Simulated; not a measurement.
PtAl2: stress against strain

PtAl2 (fluorite, Fm-3m, 17.523 Å³/atom at rest) under an equal strain ε in the (111) plane with the normal axis free, as in a coherent film. PBE in a plane-wave DFT program (PAW, default set), 420 eV, 17×17×17 Γ-centred mesh, Fermi-Dirac smearing 0.10 eV; ions are relaxed within the symmetry of each cell. Stress is positive for a compressed cell.

Here s stands for strain and y for stress xx.

| strain (%) | stress xx (GPa) |
|---|---|
| -1.25 | 2.33 |
| -0.83 | 1.55 |
| -0.42 | 0.79 |
| 0.00 | 0.00 |
| 0.42 | -0.79 |
| 0.83 | -1.55 |
| 1.25 | -2.33 |
| 2.50 | ? |

The 7 complete rows are fitted with a straight line, y against s. Means: s 0, y 0.000. About the means, the sum of products is -9.0616 and the sum of squares of s is 4.8556; the slope is their ratio. Least squares gives y = 0.000 - 1.8662·s. Residuals (row less fit): -0.003, 0.001, 0.006, 0.000, -0.006, -0.001, 0.003; standard error 0.004 (degrees of freedom: 5). The slope gives the biaxial elastic modulus of this plane = 187 ± 0.2 GPa.

Task: Estimate the missing y (s = 2.50); what did the run itself give?

Result: y = 0.000 - 1.8662 × 2.50 = -4.665 GPa. The calculation gives -4.58 GPa, 0.085 GPa above the prediction (1.2 % of the range of y in the table). The row lies outside the fitted rows, so this is an extrapolation. The fitted rows scatter only by rounding.

One order more doesn't follow all runs of the series either: the slope changes along it. In a metal these values are sensitive to mesh and smearing; energies are taken to zero smearing, stresses follow the free energy. Rows are the converged runs of the series near zero and its far end; series whose fitted rows scatter by over a few per cent of the range, as at a crossing or softening among them, aren't shown in this form. Most that stay on the fit to the last digits aren't either.
